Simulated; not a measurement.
SiC under load (space group P6_3mc), PBEsol with spin-orbit coupling, rigid bands. Condition of this run: biaxial stress xx = yy = -2 GPa (compression positive) (the target of the relaxation). Band gap 2.16 eV, N_c = 1.10e19 cm⁻³ and N_v = 6.67e19 cm⁻³ at 300 K, conductivity masses along y (a = (3.09, 0.00, 0.00) Å; b = (-1.54, 2.67, 0.00) Å; c = (0.00, 0.00, 5.04) Å) of 0.437 mₑ (electrons) and 1.27 mₑ (holes). Take k_BT = 0.02585 eV.

### Question
What built-in voltage has an abrupt junction with N_A = 1e17 and N_D = 1e18 cm⁻³, all dopants ionised?

### Answer
V_bi = E_g/e − (k_BT/e) ln(N_c N_v/(N_A N_D)) = 2.16 − 0.02585 × 8.90 = 1.93 V, for the computed gap.

### Question
A film of it is 2 nm thick, with its normal along the direction named. Estimate the confinement energies in an infinite well.

### Answer
ħ²π²/(2m t²) = 0.376 eV·nm²/(m/mₑ × t²) gives 215 meV for electrons and 74.0 meV for holes, so the gap would widen to about 2.45 eV. Finite barriers and nonparabolic bands lower this, and with several valleys or bands the heaviest mass along the normal sets the lowest level, not this average.

### Question
Find the intrinsic carrier density and the intrinsic Fermi level.

### Answer
n_i = √(N_c N_v) exp(−E_g/2k_BT) = 2.71e19 × exp(−41.78) = 1.9e1 cm⁻³. The level lies (k_BT/2) ln(N_v/N_c) = 23 meV from mid-gap (positive towards the conduction band). Each 0.1 eV added to the gap lowers n_i by a factor of 6.9.

Rigid bands with the computed gap; masses take one relaxation time for all states.
